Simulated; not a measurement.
C on the 1x1 (111) surface of fcc Al, one in a 2x1 cell, energies for each (14.1 Å²). The slab has four Al layers, the lower two held fixed, with a 6x12x1 k-mesh. Energies are against an atom of graphite, without zero-point or thermal terms; each row is named by its start.

Level of theory: PBE (plane waves to 420 eV, PAW).

Task: Which site binds most strongly on this thin slab?
A. hollow Al-Al-Al over Al at depth 4.6 Å
B. hollow Al-Al-Al over Al at depth 2.3 Å

Result: B, hollow Al-Al-Al over Al at depth 2.3 Å. Adsorption energies: hollow Al-Al-Al over Al at depth 2.3 Å 2.23 eV; hollow Al-Al-Al over Al at depth 4.6 Å 2.27 eV. The two are nearly level, and a thicker slab or denser k-mesh could reverse their order.
